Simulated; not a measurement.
**A computed series for Mg3Sb2: alloy series**

The reference is Mg$_{3}$Sb$_{2}$ (space group P-3m1, No. 164; a = 4.567 Å, c = 7.247 Å).

The other end (x = 1) is Na3Sb2 (space group P-3m1, No. 164; a hypothetical phase, not in the database extracts checked): 32.48 Å³/atom, gap zero; this end may not be an ambient phase.

Na replaces a fraction x of Mg; each row is one arrangement (x, atoms in the cell, starting space group or random), fully relaxed.

The values are results of r2SCAN (PAW, no SOC), not measurements.

Candidates:
(a) x(Na) = 0.5, 10 atoms, C2/m
(b) x(Na) = 0.167, 10 atoms, P-3m1
(c) x(Na) = 0.5, 10 atoms, P3m1

Before the change:

| Item | Value |
|---|---|
| Volume per atom | 26.18 Å³ |

### Question
Order them by volume per atom, lowest first.

### Answer
(b) x(Na) = 0.167, 10 atoms, P-3m1 (27.60 Å³), (c) x(Na) = 0.5, 10 atoms, P3m1 (28.17 Å³), (a) x(Na) = 0.5, 10 atoms, C2/m (29.37 Å³)

Each cell is one ordered arrangement of few atoms, which overstates ordering effects compared with a random alloy. With Sb present, leaving out spin-orbit coupling can change the band edges. No phonon test of stability was made. The final runs are not spin-polarised. An odd electron count without spin: Na3Mg3Sb4, Na3Sb2 and NaMg5Sb4. Na3Sb2 changed shape or symmetry markedly on relaxing and may have left the parent's structure type. Under x(Na) = 0.5, 10 atoms, P3m1 the cell changed shape so far that it is another structure.
